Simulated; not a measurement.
The parent structure is Ti in the hcp (Mg type) structure (space group P6_3/mmc, No. 194; a = 2.940 Å, c = 4.654 Å; relaxed with 0.1 eV smearing). Axes: x lies along a and z along c of the hexagonal cell.

Calculations: PBE (PAW; 420 eV plane waves; without spin-orbit coupling).

Before the change:

- Pressure = 0.0 GPa
- Shortest interatomic distance = 2.880 Å

It is then changed as follows: the cell is stretched by 3.00 % along x with no lateral relaxation; the atoms relax in the strained cell.

Question: What does the calculation give for the energy relative to the base after the change?

Answer: The energy increases by 7.4 meV/atom.

Question: Predict the new pressure.

Answer: The pressure (mean of the normal stresses, compression positive) goes from zero to -3.1 GPa.

Question: What does the calculation give for the shortest interatomic distance after the change?

Answer: The shortest interatomic distance rises by 0.006 Å to 2.886 Å.

No phonon test of stability was made. The final runs are not spin-polarised.
